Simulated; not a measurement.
Checking a run of the unnamed code on Re (P6_3/mmc, 2 atoms in the cell). The aim is a self-consistent single point with DFT, PBE, plane waves, PAW files.

Input:

Unnamed-code input:
```yaml
# Re
crystal:
  lattice:
    - [2.82534800, 0.00000000, 0.00000000]
    - [-1.41267400, 2.44682300, 0.00000000]
    - [0.00000000, 0.00000000, 4.57065700]
  atoms:
    - { symbol: Re, position: [0.33333300, 0.66666700, 0.25000000] }
    - { symbol: Re, position: [0.66666700, 0.33333300, 0.75000000] }
basis:
  ecutwfc: 60
kpoints:
  mp_grid: { grid: [18, 18, 10] }
hamiltonian:
  xc: pbe
  pseudopotentials: { paw: { folder: ./paw }, kind: paw }
scf:
  occupations: { method: cold, width: 0.02 Ry }
output:
  forces: true
  eigenvalues: true
  stress: true
```

Output (repeated stretches shortened):

```
   [... lines left out ...]
WARN basis.ecutwfc = 60 eV is below the records' recommended cutoff, and the density's cutoff is lower with it unless basis.ecutrho_ratio is high enough to …
WARN dft: RAYON_NUM_THREADS=1 ignored (pool sized by the plan → 1); use --threads N
Pseudopotentials: kind: paw
Pseudopotential: Re, paw, valence charge 15
Crystal: 2 atoms, lattice volume = 31.598 Å³
Basis set: ecut = 60 eV, 35 PW (Γ), exchange–correlation on 16×16×24 points (8 copies of the dense FFT grid, shifted against one another)
Bands: 19, of which v1, the nominal top of the filled ones, is band 15 counted from 1 (14 counted from 0)
Symmetry: 24 space group operations
Space group: P63/mmc (ITA 194), of the structure as read, at distance tolerance 3.2e-5 Å
k-points: 222 of 3240
Initial density: superposition of atomic densities (chi_scale 0.1, normalization cell)
Initial wavefunctions: pseudopotential atomic-orbital guess
Eigensolver: davidson
Functional: x = pbe(κ = 0.804, μ = 0.2195149727645171), c = pbe(β = 0.06672455060314922)
SCF iter   1: F=—  HF=-21372.110653 eV  |F-HF|=—  |Δ(HF+E_count)|=         —  Δρ=9.72e-1  dr2=2.83e2  ethr=3.10e-3  ⟨swp⟩=1.0  Hψ=7382  notcnv=0
all-band conjugate gradients solve this SCF's bands
preconditioner: auto → none
SCF iter   2: F=—  HF=-21265.113665 eV  |F-HF|=—  |Δ(HF+E_count)|=    1.07e2  S|Δr|=    0.00e0  Δρ=6.85e-1  dr2=1.45e2  ethr=3.10e-3  ⟨swp⟩=2.0  Hψ=9631  notcnv=0  defer=9
   [... lines left out ...]
SCF iter   6: F=—  HF=-21145.111570 eV  |F-HF|=—  |Δ(HF+E_count)|=   5.51e-1  S|Δr|=    0.00e0  Δρ=1.99e-4  dr2=8.50e-6  ethr=2.44e-7  ⟨swp⟩=2.1  Hψ=7286  notcnv=0  defer=2
SCF iter   7: F=—  HF=-21145.111567 eV  |F-HF|=—  |Δ(HF+E_count)|=   3.05e-6  S|Δr|=    0.00e0  Δρ=6.72e-5  dr2=5.71e-7  ethr=2.83e-8  ⟨swp⟩=2.0  Hψ=5082  notcnv=0  defer=2
SCF iter   8: F=-21145.111567 eV  HF=-21145.111567 eV  |F-HF|=1.40e-8  |Δ(HF+E_count)|=   1.42e-7  S|Δr|=    0.00e0  Δρ=7.37e-6  dr2=1.95e-8  ethr=3.33e-10  ⟨swp⟩=3.8  Hψ=11405  notcnv=0
SCF 1 converged in 8 iterations: F = -21145.111567 eV  dr2 = 1.95e-8
Stability not checked (fill_not_monotonic)
Free energy (F): -21145.111567 eV
Internal energy: -21145.112640 eV  (E = F + TS)
E sigma→0 (E₀):  -21145.111925 eV
Entropy (-TS):   0.001073 eV (0.537 meV/atom)
Fermi energy:    32.452578 eV
--- Forces (eV/Å), atoms counted from 1 ---
  atom   1  Re    -0.00000000    -0.00000000     0.00000000
  atom   2  Re     0.00000000     0.00000000     0.00000000
--- Stress (GPa, compression-positive) ---
    -3444.462467       0.000000       0.000000
        0.000000   -3444.462467       0.000000
        0.000000       0.000000   -3460.586218
  P = ⅓ Tr σ = -3449.8371 GPa (-34498.371 kbar)
  The stress holds no Pulay correction (an occupied level lies too near the plane-wave cutoff): it is that at fixed plane waves, as pw.x and ABINIT print it
```

**Question.** Is anything amiss in this input, and did it matter?

**Answer.** The run is not sound. The fault is this: a cutoff meant in Ry typed as a bare number, read as eV. A bare number is read in the key's own unit, and eV, Ry (13.6 eV) and Ha (27.2 eV) lie far apart, so the setting ends up far from the one that was meant. To fix it, convert the value to the unit that the key expects. The run converged in 8 iterations without an error; against the sound input the free energy rises by 297 eV/atom and the pressure goes from -17.84 to -3450 GPa.

An input that runs soundly differs in these lines (not the only fix; some lines may just follow from the change or write a value another way):
```diff
-basis:
-  ecutwfc: 60
```

With that input, the run converged in 6 iterations: free energy E − TS (on the zero of these files) -21738.4951 eV; Fermi level (on the code's own zero) 22.10 eV; pressure -17.84 GPa (DFT, PBE, plane waves, PAW files).

On the sound input: the starting cell comes from a database of computed structures (which also holds hypothetical and non-ambient phases and stackings), without a prior relaxation at this level. Its lattice was rescaled by a random factor within 2.5 % of one. Spin-orbit coupling is off. Spin polarisation is off. With a pressure of about -18 GPa the cell is away from its equilibrium volume at this level. The unnamed code's pressure includes its estimate of the finite-basis (Pulay) stress.
